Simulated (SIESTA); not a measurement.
Worked example: self-consistent single point of KCl (I4mm, 2 atoms in the cell) in SIESTA

Method of the run: GGA PBE, numerical atomic orbitals TZP, PseudoDojo PBE standard norm-conserving potentials (rewritten from UPF to PSML) (SIESTA).

The input file:

```
# files in the folder: K.psml Cl.psml (PseudoDojo PBE standard)
SystemName  KCl
SystemLabel KCl

NumberOfAtoms                2
NumberOfSpecies              2
%block ChemicalSpeciesLabel
  1 19 K
  2 17 Cl
%endblock ChemicalSpeciesLabel
LatticeConstant              4.434359 Ang
%block LatticeVectors
     0.000000000    0.707106709    0.707106709
     0.707106709    0.000000000    0.707106709
     0.707106709    0.707106709    0.000000000
%endblock LatticeVectors
AtomicCoordinatesFormat      Ang
%block AtomicCoordinatesAndAtomicSpecies
    -0.000000000   -0.000000000    0.049999719  1
     3.135565000    3.135565000    3.135565000  2
%endblock AtomicCoordinatesAndAtomicSpecies

XC.functional                GGA
XC.authors                   PBE
PAO.BasisSize                TZP
PAO.EnergyShift              0.01 Ry
MeshCutoff                   350 Ry
%block kgrid.MonkhorstPack
    4   0   0  0.0
    0   4   0  0.0
    0   0   4  0.0
%endblock kgrid.MonkhorstPack
OccupationFunction           FD
ElectronicTemperature        20.0 meV

MaxSCFIterations             150
SCF.Mixer.Method             Pulay
SCF.Mixer.Weight             0.2
SCF.Mixer.History            6
SCF.DM.Tolerance             1.0E-04
Diag.ParallelOverK           true
WriteForces                  true
```

Log, with long lists cut:

```
reinit: Reading from file input.fdf

reinit: System Name: KCl
reinit: System Label: KCl

coor:   Atomic-coordinates input format  =     Cartesian coordinates
coor:                                          (in Angstroms)

siesta: Atomic coordinates (Bohr) and species
siesta:     -0.00000  -0.00000   0.09449  1        1
siesta:      5.92536   5.92536   5.92536  2        2

siesta: System type = bulk

initatomlists: Number of atoms, orbitals, and projectors:      2    27    36

siesta: ******************** Simulation parameters ****************************
redata: Spin configuration                          = none
redata: Time-Reversal Symmetry                      = T
redata: Number of Atomic Species                    =        2
redata: Mesh Cutoff                                 =   350.0000 Ry
redata: Net charge of the system                    =     0.0000 |e|
redata: Min. number of SCF Iter                     =        0
redata: Max. number of SCF Iter                     =      150
redata: SCF convergence failure will abort job
redata: SCF mix quantity                            = Hamiltonian
redata: Mix DM or H after convergence               =   F
redata: Recompute H after scf cycle                 =   F
redata: Mix DM in first SCF step                    =   T
redata: No kicks to SCF
redata: DM Mixing Weight for Kicks                  =     0.5000
redata: Require Harris convergence for SCF          =   F
redata: Harris energy tolerance for SCF             =     0.000100 eV
redata: Require DM convergence for SCF              =   T
redata: DM tolerance for SCF                        =     0.000100
redata: Require EDM convergence for SCF             =   F
redata: EDM tolerance for SCF                       =     0.001000 eV
redata: Require H convergence for SCF               =   T
redata: Hamiltonian tolerance for SCF               =     0.001000 eV
redata: Require (free) Energy convergence for SCF   =   F
redata: (free) Energy tolerance for SCF             =     0.000100 eV
redata: Using DFT-D3 dispersion                     =   F
redata: Using Saved Data (generic)                  =   F
redata: Method of Calculation                       = Diagonalization
redata: Electronic Temperature                      =   232.0904 K
redata: Number of TDED substeps                     =        3
redata: Dynamics option                             = Single-point calculation
redata: Save all siesta data in one NC              =   F
redata: ***********************************************************************

%block SCF.Mixers
  Pulay
%endblock SCF.Mixers

%block SCF.Mixer.Pulay
  # Mixing method
  method pulay
  variant stable

  # Mixing options
  weight 0.2000
  weight.linear 0.2000
  history 6
%endblock SCF.Mixer.Pulay

DM_history_depth set to one: no extrapolation allowed by default for geometry relaxation
Size of DM history Fstack: 1
Total number of electrons:    16.000000
Total ionic charge:    16.000000

* ProcessorY, Blocksize:    1  28

* Orbital distribution balance (max,min):    27    27

k-point displ. along   1 input, could be:     0.00    0.50
k-point displ. along   2 input, could be:     0.00    0.50
k-point displ. along   3 input, could be:     0.00    0.50
 Kpoints in:           48 . Kpoints trimmed:           44

siesta: k-grid: Number of k-points = 44
siesta: k-points from Monkhorst-Pack grid
siesta: k-cutoff (effective) =     8.869 Ang
siesta: k-point supercell and displacements
siesta: k-grid:     4     0     0      0.000
siesta: k-grid:     0     4     0      0.000
siesta: k-grid:     0     0     4      0.000

diag: Algorithm                                     = D&C
diag: Parallel over k                               =   F
diag: Use parallel 2D distribution                  =   F
diag: Parallel block-size                           = 28
diag: Parallel distribution                         =     1 x     1
diag: Used triangular part                          = Lower
diag: Absolute tolerance                            =  0.100E-15
diag: Orthogonalization factor                      =  0.100E-05
diag: Memory factor                                 =  1.0000

superc: Internal auxiliary supercell:     7 x     7 x     7  =     343
superc: Number of atoms, orbitals, and projectors:    686   9261  12348

                        Single-point calculation

superc: Internal auxiliary supercell:     7 x     7 x     7  =     343
superc: Number of atoms, orbitals, and projectors:    686   9261  12348

outcell: Unit cell vectors (Ang):
        0.000000    3.135565    3.135565
        3.135565    0.000000    3.135565
        3.135565    3.135565    0.000000

outcell: Cell vector modules (Ang)   :    4.434359    4.434359    4.434359
outcell: Cell angles (23,13,12) (deg):     60.0000     60.0000     60.0000
outcell: Cell volume (Ang**3)        :     61.6563
new_DM -- step:     1
Initializing Density Matrix...

Attempting to read DM from file... Failed...
DM filled with atomic data:

InitMesh: MESH = 48 x 48 x 48 = 110592
InitMesh: Mesh cutoff (required, used) =   350.000   485.751 Ry

stepf: Fermi-Dirac step function

        iscf     Eharris(eV)        E_KS(eV)     FreeEng(eV)     dDmax    Ef(eV) dHmax(eV)
   scf:    1    -1269.037534    -1266.713298    -1266.713298  1.421672 -5.973224  2.399651
   scf:    2    -1266.872774    -1266.797262    -1266.797262  0.041547 -6.452941  1.697248
   scf:    3    -1266.891157    -1266.854621    -1266.854621  0.072812 -3.893455  0.446643
   scf:    4    -1266.860866    -1266.858221    -1266.858221  0.054348 -4.293732  0.053657
   scf:    5    -1266.856897    -1266.857622    -1266.857622  0.013949 -4.379006  0.151611
   scf:    6    -1266.858747    -1266.858293    -1266.858293  0.013313 -4.248062  0.003164
   scf:    7    -1266.858293    -1266.858293    -1266.858293  0.000398 -4.243342  0.002457
   scf:    8    -1266.858293    -1266.858293    -1266.858293  0.000219 -4.246153  0.000990
   scf:    9    -1266.858293    -1266.858293    -1266.858293  0.000060 -4.245396  0.000023

SCF Convergence by DM+H criterion
max |DM_out - DM_in|         :     0.0000602929
max |H_out - H_in|      (eV) :     0.0000233937
SCF cycle converged after 9 iterations

Using DM_out to compute the final energy and forces

siesta: E_KS(eV) =            -1266.8583

siesta: E_KS - E_eggbox =     -1266.8583

siesta: Atomic forces (eV/Ang):
     1    0.000000    0.000000   -0.093893
     2   -0.000000   -0.000000    0.092041
   Tot   -0.000000   -0.000000   -0.001853
   Max    0.093893
   Res    0.053677    sqrt( Sum f_i^2 / 3N )
   Max    0.093893    constrained

Stress tensor Voigt[x,y,z,yz,xz,xy] (kbar):      -13.69      -13.69      -14.47       -0.01       -0.01       -0.01
(Free)E + p*V (eV/cell)    -1266.3215
Target enthalpy (eV/cell)    -1266.8583

siesta: Program's energy decomposition (eV):
siesta: Ebs     =      -267.622320
siesta: Eions   =      2332.125534
siesta: Ena     =       740.426953
siesta: Ekin    =       433.833469
siesta: Enl     =       175.131538
siesta: Eso     =         0.000000
siesta: Edftu   =         0.000000
siesta: DEna    =        13.319285
siesta: DUscf   =         0.283343
siesta: DUext   =         0.000000
siesta: Ex      =      -276.535590
siesta: Ec      =       -21.191757
siesta: Exc     =      -297.727347
siesta: Eharris =     -1266.858293
siesta: Etot    =     -1266.858293
siesta: FreeEng =     -1266.858293

siesta: Atomic forces (eV/Ang):
siesta:      1    0.000000    0.000000   -0.093893
siesta:      2   -0.000000   -0.000000    0.092041
siesta: ----------------------------------------
siesta:    Tot   -0.000000   -0.000000   -0.001853

siesta: Stress tensor (static) (eV/Ang**3):
siesta:    -0.008545   -0.000003   -0.000003
siesta:    -0.000003   -0.008545   -0.000003
siesta:    -0.000003   -0.000003   -0.009030

siesta: Cell volume =         61.656294 Ang**3

siesta: Pressure (static):
siesta:                Solid            Molecule  Units
siesta:           0.00009483          0.00007794  Ry/Bohr**3
siesta:           0.00870692          0.00715609  eV/Ang**3
siesta:          13.95002146         11.46532302  kBar
```

The run converged in 9 iterations.

The starting cell has typed, rounded lattice constants, without a prior relaxation at this level. Its lattice was rescaled by up to half a per cent. One atom was moved a little off its site on purpose. Values carry the incompleteness of an atom-centred basis.
